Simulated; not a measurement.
Take Sn (space group I4_1/amd, No. 141; a = 5.947 Å, c = 3.212 Å) as the base.

(Cell as relaxed with PBE.)

Levels (PAW): PBE (420 eV, without spin-orbit coupling); r2SCAN (500 eV, spin-orbit coupling left out).

Each level relaxes its own structure.

```csv
base,PBE,r2SCAN
volume per atom,28.40 Å³,27.58 Å³
lattice parameter a,5.947 Å,5.886 Å
band gap,zero,zero
```

The change: every Sn is replaced by Zn, then cell and atoms are relaxed.

```json
[
 {"quantity": "band gap", "PBE": "zero", "r2SCAN": "?"},
 {"quantity": "shortest interatomic distance", "PBE": "2.547 Å", "r2SCAN": "?"},
 {"quantity": "c/a ratio", "PBE": "0.488", "r2SCAN": "?"}
]
```

**Question.** What does r2SCAN give?

**Answer.** 
- band gap, r2SCAN: zero
- shortest interatomic distance, r2SCAN: 2.467 Å
- c/a ratio, r2SCAN: 0.478

PBE's shortest interatomic distance lies 0.080 Å above r2SCAN's (3.2 %); PBE's c/a ratio lies 0.010 above r2SCAN's; the two agree on the band gap. Neither level is exact; r2SCAN is the comparison here, not a measurement.

Whether these cells are dynamically stable was not tested. As relaxed here, Zn is a hypothetical phase, not in the database extracts checked.
